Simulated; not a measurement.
A 16-atom cell of (Zn,Be)Se started in the zinc blende structure, site fractions Zn 0.625, Be 0.375, short-range order -0.07 among the nearest mixed sites (0 is random, a negative value favours unlike neighbours), space group R3m at the end, an ordered arrangement that its symmetry holds. The mixed sublattice has 8 sites.

The mixing enthalpy is taken against the end members in the zinc blende type, relaxed in the same cell and mesh.

The numbers are results of PBE (plane waves to 420 eV, PAW), not measurements. Spin–orbit coupling is left out; PBE gaps are too small against experiment. Its k-point mesh 4×4×4, Fermi–Dirac width 0.01 eV.

```tsv
cell	energy at zero smearing (eV)
ZnSe	-70316.291
BeSe	-44507.498
Be3Zn5Se8	-60637.355
```

Q: Work out the mixing enthalpy per mixed site and the interaction parameter Ω of a regular solution.

A: With x = 3/8 of the second end member, ΔH = [-60637.355 − 5/8 × (-70316.291) − 3/8 × (-44507.498)] / 8 = 79.8 meV against the separate end members. Ω = ΔH / x(1 − x) = 340 meV.
